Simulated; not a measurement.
The reference is MgSe in the rock salt structure (space group Fm-3m, No. 225; a = 5.450 Å). Axes: x, y, z lie along the cube axes.

The values are results of PBEsol, no spin-orbit coupling, not measurements.

Strains are applied to the cell and any free atomic positions relax; under biaxial strain the out-of-plane vector relaxes too.

One change was made to it. Results:

The energy grows by 1.9 meV/atom; the band gap decreases by 0.05 eV, from 1.78 eV to 1.73 eV; the pressure (mean of the normal stresses, compression positive) goes from zero to 1.01 GPa.

**Question.** Which of these changes matches the shifts?
A. biaxial strain −0.50 %, plane normal [001], relaxed out of plane
B. biaxial strain −1.00 %, plane normal [001], relaxed out of plane
C. biaxial strain +3.00 %, plane normal [001], relaxed out of plane
D. biaxial strain +2.00 %, plane normal [001], relaxed out of plane

**Answer.** B, biaxial strain −1.00 %, plane normal [001], relaxed out of plane. For comparison, the energy relative to the base in the other runs: biaxial strain +3.00 %, plane normal [001], relaxed out of plane gives +14 meV/atom; biaxial strain −0.50 %, plane normal [001], relaxed out of plane gives +0.5 meV/atom; biaxial strain +2.00 %, plane normal [001], relaxed out of plane gives +6.6 meV/atom.

No phonon test of stability was made.
